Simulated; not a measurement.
**Al4W (space group Cm, No. 8; a cell from a computed database, its experimental status unchecked)**

```
Al4W
1.0
    2.62146    -8.84283     0.00000
    2.62146     8.84283     0.00000
   -0.89790     0.00000     5.12413
Al W
12 3
Cartesian
  0.30435   0.00000   2.62804
  2.50706   0.00000   0.77929
  2.82980   1.36276   3.52946
  2.82980  -1.36276   3.52946
  4.07946   2.09211   1.10965
  4.07946  -2.09211   1.10965
  0.21662   2.19208   4.13463
  0.21662  -2.19208   4.13463
  3.07962   4.15195   2.97585
  3.07962  -4.15195   2.97585
  2.67866  -4.41650   0.36439
  2.67866   4.41650   0.36439
  4.30590   0.00000   5.09172
  1.43025   2.41682   1.68949
  1.43025  -2.41682   1.68949
```

Method: plane-wave PAW DFT at the PBEsol level (unnamed code 420 eV), without spin-orbit coupling. k-mesh 8×8×8 (Γ-centred); smearing 0.05 eV (Fermi–Dirac).

| Quantity | Result |
|---|---|
| Volume per atom | 15.84 Å³ |
| Density | 6.12 g/cm³ |
| Band gap | zero |
| Total energy | -2471.091 eV/atom (σ→0; compares only within this code and set-up) |

Stability against distortions was not tested. The final runs are not spin-polarised. The density of states at the Fermi level is modest (0.36 states/eV per atom), which gives no hint of magnetism.
